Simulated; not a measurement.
For SrO2 (I4/mmm, No. 139; strontium peroxide, the known CaC2-type structure), LDA (PAW) gives:

| Item | Value |
|---|---|
| lattice constant a | 3.475 Å |
| lattice parameter c | 6.462 Å |

Q: What does HSE06 (plane waves, PAW) give for the same quantities?

A: 
- lattice constant a: 3.538 Å (rises by 1.8 %)
- lattice parameter c: 6.698 Å (grows by 3.7 %)

Changes are worked out from the printed values.

Unless a cell is named, each level is at its own relaxed cell (LDA 13.01, HSE06 13.97 Å³/atom).

Caveats: the relaxation could not lower the start's symmetry, so the cell can be a saddle point above a distorted one (LDA, HSE06). The program's density-functional and Hartree–Fock values are scalar-relativistic unless marked +SOC, with PAW data made under PBE.
